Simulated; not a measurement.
The reference is ZnInGaO4 (space group R3m, No. 160).

```
CELL_PARAMETERS angstrom
      1.67799     0.96879     8.70467
     -1.67799     0.96879     8.70467
      0.00000    -1.93758     8.70467
ATOMIC_POSITIONS crystal
  In 0.99692 0.99692 0.99692
  Ga 0.21295 0.21295 0.21295
  Zn 0.78119 0.78119 0.78119
  O  0.13648 0.13648 0.13648
  O  0.87897 0.87897 0.87897
  O  0.28877 0.28877 0.28877
  O  0.70472 0.70472 0.70472
```

Cartesian axes are those of the cell as printed.

Level of theory: PBE, PAW, cutoff 420 eV, no spin-orbit coupling, earlier PAW set.

Strains are applied to the cell and any free atomic positions relax; under biaxial strain the out-of-plane vector relaxes too.

One change was made to it. Results:

```json
[
 {"quantity": "energy relative to the base (free energy F)", "base": "0 meV/atom", "after": "+2.1 meV/atom"},
 {"quantity": "gap character", "base": "direct at Γ", "after": "direct at Γ"},
 {"quantity": "electron mass", "base": "0.17 mₑ along c, 0.19 mₑ across (at Γ)", "after": "0.17 mₑ along z, 0.19 mₑ across (at Γ)"},
 {"quantity": "band gap", "base": "1.11 eV", "after": "1.10 eV"}
]
```

Task: Name the change that was made.
A) uniaxial strain ε_yy = +1.02 %
B) biaxial strain −3.73 %, plane normal [001], relaxed out of plane
C) tensor shear ε_xz = +1.54 %

Result: C, tensor shear ε_xz = +1.54 %. For comparison, the energy relative to the base in the other runs: biaxial strain −3.73 %, plane normal [001], relaxed out of plane gives +30 meV/atom; uniaxial strain ε_yy = +1.02 % gives +0.9 meV/atom.

Effective masses come from finite differences of ±0.01 Å⁻¹. Stability against distortions was not tested. Labels are those of the standard path for the cell's own space group.
